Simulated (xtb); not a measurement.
xtb 6.7.1, GFN2-xTB: COc1ccc2c(c1)C(C)(C)c1cc(B(c3ccc4c(c3)C(C)(C)c3cc(C(F)(F)F)ccc3-4)c3c(C)cccc3C)ccc1-2, 81 atoms. The geometry is a generated start, not checked to be a minimum at this level.

- run flags: --grad
- method: GFN2-xTB
- --acc: 1 (default)
- --etemp (K): 300 (default)
- basis functions: 216
- valence electrons: 226

One run each on 1 thread. Values of broydamp tried: 0.02, 0.05, 0.1, 0.2, 0.4 (default), 0.6, 0.8, 1.

Problem. Predict the course of the SCC iterations along this series.

Solution. Fewest SCC iterations, within one of each other: 0.2 with 13, 0.4 (default) with 12, 0.6 with 13. The count rises to 27 at 1. All converge to one solution.

| broydamp | SCC iterations | end |
|---|---|---|
| 0.02 | 24 | same solution |
| 0.05 | 21 | same solution |
| 0.1 | 16 | same solution |
| 0.2 | 13 | same solution |
| 0.4 (default) | 12 | same solution |
| 0.6 | 13 | same solution |
| 0.8 | 24 | same solution |
| 1 | 27 | same solution |
